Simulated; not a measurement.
## SiS2 (Ibam, No. 72)

Calculation: RPBE (plane waves, PAW).

Run with plane-wave cutoff 520 eV, 8×8×8 k mesh, Fermi–Dirac smearing 0.01 eV, scalar-relativistic PAW data made under PBE.

Cell (relaxed at this level):

```xyz
6
Lattice="-2.8128 3.4788 6.1639 2.8128 -3.4788 6.1639 2.8128 3.4788 -6.1639" Properties=species:S:1:pos:R:3 pbc="T T T"
Si     4.2192     0.0000     0.0000
Si     1.4064     0.0000     0.0000
S      2.8128     2.3202     5.0060
S      2.8128     1.1585    -1.1579
S      0.0000     2.3202     7.3218
S      0.0000     1.1585     1.1579
```

* **band gap**: 3.25 eV (indirect)
* **smallest direct gap on the k points sampled**: 3.62 eV
* **Γ–Γ gap**: 3.97 eV

Note: the cell is over a tenth larger than the published one: the level's own overestimate first of all, though another phase or state, or a fault of the published cell, is possible; the cell has widely spaced layers and the level no dispersion term, so their spacing and the moduli can rest on weak binding.

The computed numbers hold no vibrational or temperature effects.

It cost very roughly 18 core-minutes of CPU time.
